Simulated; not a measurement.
A working input for InN (P1, 2 atoms in the cell) (DFT, LDA (PW92), plane waves, PAW files made with PBE):

Input:
```yaml
crystal:
  lattice:
    - [0.00000000, 2.50269500, 2.50269500]
    - [2.50269500, 0.00000000, 2.50269500]
    - [2.50269500, 2.50269500, 0.00000000]
  atoms:
    - { symbol: In, position: [0.00496000, 0.00295000, -0.00178000] }
    - { symbol: N, position: [0.24504000, 0.24705000, 0.25178000] }
kpoints:
  mp_grid:
    grid: [8, 8, 8]
hamiltonian:
  xc: lda
  pseudopotentials:
    paw: { folder: ./paw }
    kind: paw
scf:
  occupations:
    method: cold
    width: 0.1 eV
output:
  forces: true
  eigenvalues: true
  stress: true
```

The run converged in 6 iterations: free energy E − TS (on the zero of these files) -5831.0505 eV; Fermi level (on the code's own zero) 9.01 eV; pressure -5.17 GPa; largest force (vector length) 0.388 eV/Å. Each of these slips is then made, one at a time:

(1)
```diff
+  convergence:
+    dr2_threshold: 1.0e-02 eV
```

(2)
```diff
+magnetization:
+  spin_orbit: true
```

### Question
Predict the outcome of each change.

### Answer

(1) A loose convergence threshold, which does little harm to these values here. The run converged in 4 iterations, and against the sound input the free energy is nearly the same (within 1 meV/atom), the pressure stays at -5.17 GPa and the largest force stays at 0.388 eV/Å.

(2) Spin-orbit coupling without the non-collinear switch and without a fully relativistic kind of potential; both are needed. The program stopped before any SCF iteration.
```
Error: 2 input errors — fix all and re-run
  1. inconsistent input (magnetization.spin_orbit, magnetization.noncollinear): true requires noncollinear: true — spin–orbit coupling acts on 2-spinor wavefunctions; set both flags
  2. inconsistent input (magnetization.spin_orbit, hamiltonian.pseudopotentials.kind): true requires a fully-relativistic ham [...]
```

The starting cell comes from a database of computed structures (which also holds hypothetical and non-ambient phases and stackings), without a prior relaxation at this level. Its atoms were displaced at random from the sites of space group no. 216. In the base run, with a pressure of about -5 GPa the cell is away from its equilibrium volume at this level. The program's pressure includes its estimate of the finite-basis (Pulay) stress. The run gives no clean gap (levels at the Fermi energy touch, overlap or are partly filled at this smearing), which alone does not show that the compound is a metal.

Left out of this page: 4 runs of the series outside the window shown, repeating another row's setting, or not comparable; 1 run of the series on a method kept out of this collection.
